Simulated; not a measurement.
MgSe under load (space group P6_3mc), the program with PBEsol with spin-orbit coupling, rigid bands. Condition of this run: uniaxial stress zz = 1 GPa (compression positive) (the target of the relaxation). Band gap 2.35 eV, N_c = 2.16e18 cm⁻³ and N_v = 2.28e19 cm⁻³ at 300 K, conductivity masses along z (a = (4.26, 0.00, 0.00) Å; b = (-2.13, 3.69, 0.00) Å; c = (0.00, 0.00, 6.61) Å) of 0.189 mₑ (electrons) and 0.319 mₑ (holes). Take k_BT = 0.02585 eV.

**Question.** What thermal injection velocity √(2k_BT/πm) limits a ballistic channel along the direction named?

**Answer.** 1.24e7 cm/s for electrons and 9.53e6 cm/s for holes, a ratio of √(m_h/m_e) = 1.30, for dilute carriers.

**Question.** A film of it is 3 nm thick, with its normal along the direction named. Estimate the confinement energies in an infinite well.

**Answer.** ħ²π²/(2m t²) = 0.376 eV·nm²/(m/mₑ × t²) gives 221 meV for electrons and 131 meV for holes, so the gap would widen to about 2.70 eV. Finite barriers and nonparabolic bands lower this, and with several valleys or bands the heaviest mass along the normal sets the lowest level, not this average.

**Question.** Find the intrinsic carrier density and the intrinsic Fermi level.

**Answer.** n_i = √(N_c N_v) exp(−E_g/2k_BT) = 7.02e18 × exp(−45.45) = 1.3e-1 cm⁻³. The level lies (k_BT/2) ln(N_v/N_c) = 30 meV from mid-gap (positive towards the conduction band). Each 0.1 eV added to the gap lowers n_i by a factor of 6.9.

Rigid bands with the computed gap; masses take one relaxation time for all states.
